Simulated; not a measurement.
Consider CsSnBr3 in the cubic perovskite structure (space group Pm-3m, No. 221; a = 5.896 Å). Axes: x, y, z lie along the cube axes.

One thing is altered: uniaxial strain ε_xx = +5.41 %, all other strain components held at zero; the atoms relax in the strained cell.

Levels (PAW, earlier PAW set): PBE (420 eV, no spin-orbit coupling); PBE+SOC (420 eV, with spin-orbit coupling).

The geometry is relaxed with PBE.

| Item | Value |
|---|---|
| PBE band gap | 0.69 eV |
| PBE hole mass | 0.11 mₑ along x, 0.090 mₑ across (at A) |
| PBE gap character | direct at A |

Question: How does going to PBE+SOC change the band gap, hole mass and gap character?

Answer: The band gap shrinks by 0.214 eV (0.69 eV → 0.47 eV); the hole mass changes from 0.11 mₑ along x, 0.090 mₑ across (at A) to 0.094 mₑ along x, 0.079 mₑ across (at A); the gap character stays direct at A.

Single points use the geometry relaxed with PBE. The spin-orbit shifts are approximate. Effective masses come from finite differences of ±0.01 Å⁻¹. No phonon test of stability was made. Many cubic perovskites are stable only at high temperature; tilts and polar distortions were not tested. k-point labels follow each cell's own Brillouin zone.
